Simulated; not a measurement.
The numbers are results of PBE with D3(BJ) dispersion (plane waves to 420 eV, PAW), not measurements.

Host crystal: corundum, with a band gap (PBE, scalar-relativistic without spin-orbit coupling).

Electrostatic potential energy of an electron, averaged over planes parallel to the surface, in eV from the highest filled level, for H2 on the 1x1 (01-12) surface of corundum (cut with top plane 2 O), one in a 1x1 cell, started at the site 'top Al':

```json
[
 {"z (Å)": "5.34", "V (eV)": "6.30"},
 {"z (Å)": "5.64", "V (eV)": "6.30"},
 {"z (Å)": "5.94", "V (eV)": "6.30"},
 {"z (Å)": "6.23", "V (eV)": "6.30"},
 {"z (Å)": "6.53", "V (eV)": "6.30"},
 {"z (Å)": "6.83", "V (eV)": "6.29"},
 {"z (Å)": "7.12", "V (eV)": "6.29"},
 {"z (Å)": "7.42", "V (eV)": "6.28"},
 {"z (Å)": "7.72", "V (eV)": "6.26"},
 {"z (Å)": "8.02", "V (eV)": "6.21"},
 {"z (Å)": "8.31", "V (eV)": "6.07"},
 {"z (Å)": "8.61", "V (eV)": "5.72"},
 {"z (Å)": "8.91", "V (eV)": "4.82"},
 {"z (Å)": "9.20", "V (eV)": "1.57"},
 {"z (Å)": "9.50", "V (eV)": "-2.97"},
 {"z (Å)": "9.80", "V (eV)": "-4.84"},
 {"z (Å)": "10.09", "V (eV)": "-5.21"},
 {"z (Å)": "10.39", "V (eV)": "-6.32"},
 {"z (Å)": "10.69", "V (eV)": "-8.01"},
 {"z (Å)": "10.98", "V (eV)": "-6.00"},
 {"z (Å)": "11.28", "V (eV)": "-3.48"},
 {"z (Å)": "11.58", "V (eV)": "-4.73"},
 {"z (Å)": "11.88", "V (eV)": "-5.07"},
 {"z (Å)": "12.17", "V (eV)": "-2.05"},
 {"z (Å)": "12.47", "V (eV)": "1.24"},
 {"z (Å)": "12.77", "V (eV)": "-1.28"},
 {"z (Å)": "13.06", "V (eV)": "-4.66"},
 {"z (Å)": "13.36", "V (eV)": "-4.94"},
 {"z (Å)": "13.66", "V (eV)": "-4.30"},
 {"z (Å)": "13.95", "V (eV)": "-6.00"},
 {"z (Å)": "14.25", "V (eV)": "-7.65"},
 {"z (Å)": "14.55", "V (eV)": "-5.76"},
 {"z (Å)": "14.84", "V (eV)": "-4.26"},
 {"z (Å)": "15.14", "V (eV)": "-5.04"},
 {"z (Å)": "15.44", "V (eV)": "-4.52"},
 {"z (Å)": "15.73", "V (eV)": "-0.99"},
 {"z (Å)": "16.03", "V (eV)": "0.97"},
 {"z (Å)": "16.33", "V (eV)": "-2.58"},
 {"z (Å)": "16.62", "V (eV)": "-5.21"},
 {"z (Å)": "16.92", "V (eV)": "-4.59"},
 {"z (Å)": "17.22", "V (eV)": "-3.73"},
 {"z (Å)": "17.52", "V (eV)": "-6.57"},
 {"z (Å)": "17.81", "V (eV)": "-7.97"},
 {"z (Å)": "18.11", "V (eV)": "-5.99"},
 {"z (Å)": "18.41", "V (eV)": "-4.98"},
 {"z (Å)": "18.70", "V (eV)": "-4.85"},
 {"z (Å)": "19.00", "V (eV)": "-2.54"},
 {"z (Å)": "19.30", "V (eV)": "2.01"},
 {"z (Å)": "19.59", "V (eV)": "4.58"},
 {"z (Å)": "19.89", "V (eV)": "4.69"},
 {"z (Å)": "20.19", "V (eV)": "4.15"},
 {"z (Å)": "20.48", "V (eV)": "4.36"},
 {"z (Å)": "20.78", "V (eV)": "5.16"},
 {"z (Å)": "21.08", "V (eV)": "5.55"},
 {"z (Å)": "21.38", "V (eV)": "5.68"},
 {"z (Å)": "21.67", "V (eV)": "5.72"},
 {"z (Å)": "21.97", "V (eV)": "5.73"},
 {"z (Å)": "22.27", "V (eV)": "5.74"},
 {"z (Å)": "22.56", "V (eV)": "5.74"},
 {"z (Å)": "22.86", "V (eV)": "5.74"},
 {"z (Å)": "23.16", "V (eV)": "5.74"},
 {"z (Å)": "23.45", "V (eV)": "5.74"},
 {"z (Å)": "23.75", "V (eV)": "5.74"},
 {"z (Å)": "24.05", "V (eV)": "5.74"},
 {"z (Å)": "24.34", "V (eV)": "5.74"},
 {"z (Å)": "24.64", "V (eV)": "5.74"},
 {"z (Å)": "24.94", "V (eV)": "5.74"}
]
```

Set-up: 32 atoms, 9.1 Å thick at the start under the adsorbate (thin: gaps and levels are the slab's own); mesh 4x4x1; 0.01 eV smearing; dipole correction on; 14 atoms held, the rest relaxed; no symmetry held; no spin, no spin-orbit, no U. At the end no host atom lies within bonding distance. In D3-corrected PBE it is, or lies within 0.03 eV of, the lowest of the starts that converged.

Task: The surface cell has an area of 24.92 Å². What dipole along the normal does the step between the two vacuum levels imply?

Result: the top vacuum level lies 0.55 eV below the bottom one; p = −ε₀ A ΔV (ε₀ = 0.005526 e/(V·Å)) gives 0.08 e·Å a cell.
